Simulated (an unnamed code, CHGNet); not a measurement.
For SnO2 (P4₂/mnm, No. 136; start mp-550172), the machine-learned potential CHGNet-r²SCAN (trained on r²SCAN data) gives:

```
Item                 Result
------------------  -------
lattice constant a  4.776 Å
c axis length       3.196 Å
```

What does PBE in the unnamed code (PAW) give for the same quantities?


- lattice constant a: 4.828 Å (grows by 1.1 %)
- lattice parameter c: 3.238 Å (grows by 1.3 %)

Changes are worked out from the printed values.

Unless a cell is named, each level is at its own relaxed cell (CHGNet-r²SCAN 12.15, PBE 12.58 Å³/atom).

Caveats: both relaxations started from an orthorhombically distorted cell (Pnnm) and ended in the tetragonal rutile structure, to within the relaxation's tolerance. The unnamed code's density-functional and Hartree–Fock values are scalar-relativistic unless marked +SOC, with PAW data made under PBE.

The start mp-550172 is a Materials Project structure. The rutile phase it relaxes to is that of the mineral cassiterite.

The unnamed code is an electronic-structure program.
